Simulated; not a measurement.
Worked example: relaxation of the atoms of a (001) slab of Ru (cut from a parent of space group no. 194; 4 atoms in the cell).

Level of theory: PBE, PAW files (plane waves).

The change in words: atoms moved at random; scf.convergence.dr2_threshold: default (1e-07 eV) → 0.001 eV; relax: default → atoms; relax.f_tol: default → 0.03 eV/Å. Reference geometry:
```yaml
crystal:
  lattice:
    - [2.67723, 0.00000, 0.00000]
    - [-1.33862, 2.31855, 0.00000]
    - [0.00000, 0.00000, 18.40220]
  atoms:
    - { symbol: Ru, position: [0.33333, 0.66667, 0.44202] }
    - { symbol: Ru, position: [0.66667, 0.33333, 0.32605] }
    - { symbol: Ru, position: [0.33333, 0.66667, 0.67395] }
    - { symbol: Ru, position: [0.66667, 0.33333, 0.55798] }
```

Reference input (self-consistent single point, DFT, PBE, plane waves, PAW files): basis.ecutwfc = 420 eV; kpoints.mp_grid.grid = 11 11 1; hamiltonian.xc = pbe; hamiltonian.pseudopotentials = {kind: paw} (an earlier, softer set of the program's PAW files); scf.occupations.method = cold; scf.occupations.width = 0.1 eV. This run's input differs from it in these lines:

Input:
```diff
@@ -6,6 +6,6 @@
   atoms:
-    - { symbol: Ru, position: [0.333333, 0.666667, 0.442018] }
-    - { symbol: Ru, position: [0.666667, 0.333333, 0.326048] }
-    - { symbol: Ru, position: [0.333333, 0.666667, 0.673952] }
-    - { symbol: Ru, position: [0.666667, 0.333333, 0.557982] }
+    - { symbol: Ru, position: [0.362617, 0.699193, 0.439984] }
+    - { symbol: Ru, position: [0.660007, 0.299828, 0.323354] }
+    - { symbol: Ru, position: [0.290923, 0.660739, 0.673905] }
+    - { symbol: Ru, position: [0.686453, 0.340241, 0.562757] }
 basis:
@@ -24,2 +24,6 @@
     width: 0.1
+  convergence:
+    dr2_threshold: 1.0e-03 eV
+relax:
+  f_tol: 0.03
 output:
```

Output, abridged:

```
   [... SCF lines of the steps left out ...]
relax step   1: F+E_penalty+E_count = -23512.70547520 eV  Δ(F+E_penalty+E_count) = +0.000e0 eV  max|allowed force component| = 1.056e0 eV/Å  Δτ_max = 0.0000 Å  (6 SCF iters, accepted)
relax step   2: F+E_penalty+E_count = -23512.78432613 eV  Δ(F+E_penalty+E_count) = -7.885e-2 eV  max|allowed force component| = 7.097e-1 eV/Å  Δτ_max = 0.1632 Å  (5 SCF iters, accepted)
relax step   3: F+E_penalty+E_count = -23512.84966448 eV  Δ(F+E_penalty+E_count) = -6.534e-2 eV  max|allowed force component| = 2.335e-2 eV/Å  Δτ_max = 0.0767 Å  (5 SCF iters, accepted)
solved again in the potential of the output density, not every published eigenvalue holds within its bar: 1522 eigenvalues moved, the lowest at band 0 …
Stability not checked (fill_not_monotonic)
Free energy (F): -23512.849664 eV
Internal energy: -23512.849138 eV  (E = F + TS)
E sigma→0 (E₀):  -23512.849489 eV
Entropy (-TS):   -0.000526 eV (-0.132 meV/atom)
Fermi energy:    8.544530 eV
--- Forces (eV/Å), atoms counted from 1 ---
  atom   1  Ru    -0.01093293    -0.00147216    -0.00055737
   [... lines left out ...]
  atoms:
    - { symbol: Ru, position: [0.33459671206191044, 0.6672352841214577, 0.44070752657377443] }
    - { symbol: Ru, position: [0.6695154803670693, 0.3345682406195277, 0.32657549537343683] }
    - { symbol: Ru, position: [0.3308998933712451, 0.6650997468101529, 0.6734407350173606] }
    - { symbol: Ru, position: [0.6649879141997751, 0.33309772844886176, 0.559276243035428] }
```

The run converged. 

Summary of the result:
- Free energy E − TS (on the zero of these files): -23512.8497 eV
- Fermi level (on the code's own zero): 8.54 eV
- Pressure averaged over the cell with its vacuum: 0.34 GPa
- Largest force (vector length): 0.025 eV/Å
- Relaxation steps: 3

The starting cell comes from a database of computed structures (which also holds hypothetical and non-ambient phases and stackings), without a prior relaxation at this level. The slab is cut from that crystal, and its faces start unrelaxed. Its lattice was rescaled in the plane by a random factor within 2.5 % of one. For this run, on top of that: atoms moved at random. Spin polarisation is off. The two faces of the reference slab are equivalent by inversion; only the random moves of the atoms break this symmetry. No dipole correction was used.

Cost on one core of a shared machine: roughly 80 s.
